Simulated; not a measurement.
Take ZrN in the rock salt structure (space group Fm-3m, No. 225; a = 4.595 Å; relaxed with 0.1 eV smearing) as the base. Axes: x, y, z lie along the cube axes.

The values are results of PBE (plane waves to 420 eV, PAW, no spin-orbit coupling), not measurements.

For the base:

| Quantity | Value |
|---|---|
| Shortest interatomic distance | 2.298 Å |

The change: the cell is compressed by 5.89 % along x with no lateral relaxation, atoms relaxed at fixed cell.

**Question.** Estimate the effect on the shortest interatomic distance.

**Answer.** The shortest interatomic distance shrinks by 0.1353 Å (2.298 Å → 2.162 Å).

**Question.** Predict the new energy relative to the base.

**Answer.** The energy increases by 88 meV/atom.

**Question.** What happens to the stress?

**Answer.** The stress (xx, yy, zz, yz, xz, xy; compression positive) comes out as (44.5, 7.4, 7.4, 0.0, 0.0, 0.0) GPa.

The cells carry an imposed strain or load. No phonon test of stability was made. All final runs are without spin polarisation. An odd electron count without spin: ZrN.

The program is a code for electronic structure.
